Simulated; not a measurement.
# GaSb: biaxial strain +0.50 %, plane normal [001], relaxed out of plane

The parent structure is GaSb in the zinc blende structure (space group F-43m, No. 216; a = 6.1115 Å). Axes: x, y, z lie along the cube axes.

Modification: tensile biaxial strain of 0.50 % in the plane normal to [001], as in epitaxy on a mismatched substrate; the out-of-plane cell vector and the atoms relax.

Calculations: PBEsol, PAW, 420 eV (no spin-orbit coupling). Γ-centred 13×13×13 mesh, Fermi–Dirac width 0.05 eV.

```json
[
 {"quantity": "volume per atom", "base": "28.53 Å³", "changed": "28.69 Å³", "shift": "+0.152 Å³"},
 {"quantity": "space group", "base": "F-43m (No. 216)", "changed": "I-4m2 (No. 119)", "shift": "–"},
 {"quantity": "shortest interatomic distance", "base": "2.646 Å", "changed": "2.651 Å", "shift": "+0.005 Å"},
 {"quantity": "energy relative to the base (free energy F)", "base": "0 meV/atom", "changed": "+0.4 meV/atom", "shift": "+0.4 meV/atom"},
 {"quantity": "pressure (mean of the normal stresses, compression positive)", "base": "0.0 GPa", "changed": "-0.3 GPa", "shift": "-0.3 GPa"},
 {"quantity": "out-of-plane strain (rough)", "base": "–", "changed": "-0.46 %", "shift": "–"},
 {"quantity": "mean in-plane stress (compression positive) (rough)", "base": "–", "changed": "-0.4 GPa", "shift": "–"}
]
```

With Sb present, leaving out spin-orbit coupling can change the band edges. No phonon test of stability was made. The final runs are not spin-polarised. PBEsol leaves unstrained GaSb with practically no gap here, although the real crystal is a semiconductor.
